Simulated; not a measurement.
The starting structures come from a database of crystals and need not be the phases stable at ambient conditions.

Data:

```yaml
crystal:
  lattice:
    - [3.90929, 0.00000, 0.00000]
    - [0.00000, 3.90929, 0.00000]
    - [0.00000, 0.00000, 5.52212]
  atoms:
    - { symbol: Zn, position: [0.50000, 0.00000, 0.76306] }
    - { symbol: Zn, position: [0.00000, 0.50000, 0.23694] }
    - { symbol: Se, position: [0.00000, 0.00000, 0.50000] }
    - { symbol: S, position: [0.50000, 0.50000, 0.00000] }
```

Space group of this cell: P-4m2. The cell is taken as given.

Computed with r2SCAN (plane waves, PAW).

The current runs along the normal of the first two printed vectors; no spin-orbit coupling. Scaled by the factor s: both lengths across the current (ions clamped). Meshes 8×8×6 and 8×8 across the current in all rows.

```
s     mean pressure (GPa)  slowest mid-gap decay constant κ (1/Å)
----  -------------------  --------------------------------------
0.98                  3.2                                   0.164
1.00                  0.0                                   0.154
1.02                 -2.6                                       ?
```

Problem. Take the slope of the slowest mid-gap decay constant κ against ln s from the two given rows, extrapolate to s = 1.02, and say what the run there gives.

Solution. Slope = (0.164 − 0.154) / ln 0.98 = -0.495 1/Å. The line gives 0.154 + (-0.495) × ln 1.02 = 0.144 1/Å. The run gives 0.143 1/Å, which agrees with the line within the rounding of the table: the decay constant keeps falling almost linearly as the cell is stretched across the current.
